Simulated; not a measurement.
Output of an unnamed-code run (abridged):

```
WARN the atoms were moved onto the symmetric positions of the space group found under crystal.symmetry.tolerance 1.0e-5 (fractional …
WARN basis.ecutwfc = 420 eV, the default
WARN dft: RAYON_NUM_THREADS=1 ignored (pool sized by the plan → 1); use --threads N
Pseudopotentials: kind: paw
Pseudopotential: Hf, paw, valence charge 26
Pseudopotential: B, paw, valence charge 3
Crystal: 3 atoms, lattice volume = 29.569 Å³
Basis set: ecut = 420 eV, 563 PW (Γ), exchange–correlation on 48×48×48 points (8 copies of the dense FFT grid, shifted against one another)
Bands: 20, of which v1, the nominal top of the filled ones, is band 16 counted from 1 (15 counted from 0)
Symmetry: 24 space group operations
Space group: P6/mmm (ITA 191), of the structure as read, at distance tolerance 3.1e-5 Å
k-points: 40 of 448
Initial density: superposition of atomic densities (chi_scale 0.1, normalization cell, long waves kept (reshape's long-wave potential 0.00 eV rms))
Initial wavefunctions: pseudopotential atomic-orbital guess
Eigensolver: davidson
Functional: x = pbe(κ = 0.804, μ = 0.2195149727645171), c = pbe(β = 0.06672455060314922)
SCF iter   1: F=—  HF=-16037.755159 eV  |F-HF|=—  |Δ(HF+E_count)|=         —  Δρ=6.80e-2  dr2=2.21e0  ethr=3.10e-3  ⟨swp⟩=4.7  Hψ=3250  notcnv=0
all-band conjugate gradients solve this SCF's bands
preconditioner: auto → none
SCF iter   2: F=—  HF=-16037.173351 eV  |F-HF|=—  |Δ(HF+E_count)|=   5.82e-1  Δρ=2.76e-2  dr2=3.44e-1  ethr=3.10e-3  ⟨swp⟩=2.9  Hψ=1938  notcnv=0
SCF iter   3: F=—  HF=-16037.055904 eV  |F-HF|=—  |Δ(HF+E_count)|=   1.17e-1  Δρ=1.15e-2  dr2=1.83e-2  ethr=1.08e-3  ⟨swp⟩=2.1  Hψ=1734  notcnv=0
SCF iter   4: F=—  HF=-16037.056022 eV  |F-HF|=—  |Δ(HF+E_count)|=   1.18e-4  Δρ=3.76e-3  dr2=1.60e-3  ethr=5.73e-5  ⟨swp⟩=2.4  Hψ=1818  notcnv=0
SCF iter   5: F=—  HF=-16037.056430 eV  |F-HF|=—  |Δ(HF+E_count)|=   4.08e-4  Δρ=5.32e-4  dr2=3.90e-5  ethr=5.01e-6  ⟨swp⟩=2.6  Hψ=1471  notcnv=0
SCF iter   6: F=—  HF=-16037.056437 eV  |F-HF|=—  |Δ(HF+E_count)|=   6.74e-6  Δρ=1.13e-4  dr2=1.49e-6  ethr=1.22e-7  ⟨swp⟩=2.1  Hψ=1464  notcnv=0
SCF iter   7: F=—  HF=-16037.056444 eV  |F-HF|=—  |Δ(HF+E_count)|=   7.45e-6  Δρ=2.98e-5  dr2=2.41e-7  ethr=3.13e-10  ⟨swp⟩=6.7  Hψ=4225  notcnv=0
SCF iter   8: F=-16037.056444 eV  HF=-16037.056444 eV  |F-HF|=4.19e-9  |Δ(HF+E_count)|=   1.02e-7  Δρ=5.34e-6  dr2=5.69e-9  ethr=3.13e-10  ⟨swp⟩=4.8  Hψ=2995  notcnv=0
SCF 1 converged in 8 iterations: F = -16037.056444 eV  dr2 = 5.69e-9
SCF converged after 8 iterations
Free energy (F): -16037.056444 eV
Harris-Foulkes:  -16037.056444 eV  (|F-HF|=4.19e-9)
Internal energy: -16037.054259 eV  (E = F + TS)
E sigma→0 (E₀):  -16037.055351 eV
Entropy (-TS):   -0.002185 eV (-0.728 meV/atom)
Fermi energy:    19.465573 eV
--- Per-component energies (eV) ---
  E_band       = 89.284542
  E_kinetic    = 511.694841
  E_local      = -6503.768721  (includes V_loc(G=0)·N_el)
  E_nonlocal   = 75.193868
  E_hartree    = 3204.081508
  E_xc         = -334.748547
  E_vxc        = -335.694138  (∫ρ·V_xc dr)
  E_paw        = -7854.630582  (= ΣΔE_a)
  E_vpaw       = -66.304051  (= ΣTr[D̂ρ^β])
  E_aug_tail   = 0.000124  (compensation charges beyond the density's cutoff)
  E_ewald      = -5134.876751
  E_smearing   = -0.002185  (= −TS)
  E_closure    = 0.000000  (closes the sum)
  Σ components = -16037.056444   (vs F -16037.056444, Δ=0.00e0)
--- Forces (eV/Å), atoms counted from 1 ---
  atom   1  Hf    -0.00000000     0.00000000     0.00000000
   [... zero for the other atoms too ...]
  max |Σ_I F_I| component: 1.31e-31 eV/Å
--- Stress (GPa, compression-positive) ---
        3.154467       0.000000       0.000000
        0.000000       3.154467       0.000000
        0.000000       0.000000       1.598326
  P = ⅓ Tr σ = 2.6358 GPa (26.358 kbar)
  The stress holds the Pulay correction. Without it, at fixed plane waves, as pw.x and ABINIT print it: P = 2.4962 GPa
--- Band table (eV; the first three rows and the last of 40) ---
  k-point 0: bands = ["-42.5222", "-11.3721", "-10.8710", "-10.8710", "5.4930", "7.5277", "7.5531", "7.5622", "7.5622", "7.5677", "7.5677", "7.6652", "16.2429", "16.3700", "16.3700", "16.5202", "23.3068", "23.3068", "23.9203", "23.9203"]
  k-point 1: bands = ["-42.5208", "-11.4258", "-10.8671", "-10.8671", "5.8123", "7.5248", "7.5531", "7.5635", "7.5635", "7.5662", "7.5662", "7.6652", "14.5315", "16.5789", "16.5789", "18.1287", "21.7609", "21.7609", "23.2642", "23.2642"]
  k-point 2: bands = ["-42.5178", "-11.5439", "-10.8584", "-10.8584", "6.6656", "7.5252", "7.5529", "7.5544", "7.5544", "7.5754", "7.5754", "7.6652", "12.6736", "17.1722", "17.1722", "19.8284", "20.3975", "20.3975", "21.8443", "21.8443"]
  k-point 39: bands = ["-42.4602", "-11.4680", "-11.4405", "-11.2649", "7.5308", "7.5443", "7.5575", "7.5621", "7.5634", "7.5856", "7.6371", "9.6639", "10.7788", "13.6838", "15.8362", "16.2331", "23.6943", "25.0019", "25.5426", "25.8023"]
```

The structure:

```xyz
3
Lattice="3.1327 0.0000 0.0000 -1.5663 2.7130 0.0000 0.0000 0.0000 3.4792" Properties=species:S:1:pos:R:3 pbc="T T T"
Hf     0.0000     0.0000     0.0000
B      0.0000     1.8087     1.7396
B      1.5663     0.9043     1.7396
```

What input produced this log?

Other spellings and defaults could give the same log, and not every line can be read from it. The input that was run (DFT, PBE, plane waves, PAW files):

Unnamed-code input:
```yaml
# HfB2
crystal:
  lattice:
    - [3.13268000, 0.00000000, 0.00000000]
    - [-1.56634000, 2.71298000, 0.00000000]
    - [0.00000000, 0.00000000, 3.47921000]
  atoms:
    - { symbol: Hf, position_ang: [0.00000000, 0.00000000, 0.00000000] }
    - { symbol: B, position_ang: [-0.00000157, 1.80865424, 1.73960500] }
    - { symbol: B, position_ang: [1.56634157, 0.90432576, 1.73960500] }
kpoints:
  mp_grid: { grid: [8, 8, 7] }
hamiltonian:
  xc: pbe
  pseudopotentials: { paw: { folder: ./paw }, kind: paw }
scf:
  occupations: { method: fermi_dirac, width: 0.05 eV }
output:
  forces: true
  eigenvalues: true
  stress: true
```

The starting cell comes from a database of computed structures (which also holds hypothetical and non-ambient phases and stackings), without a prior relaxation at this level. Spin-orbit coupling is off. The unnamed code's pressure includes its estimate of the finite-basis (Pulay) stress.

The unnamed code is a quantum-chemistry and plane-wave program.
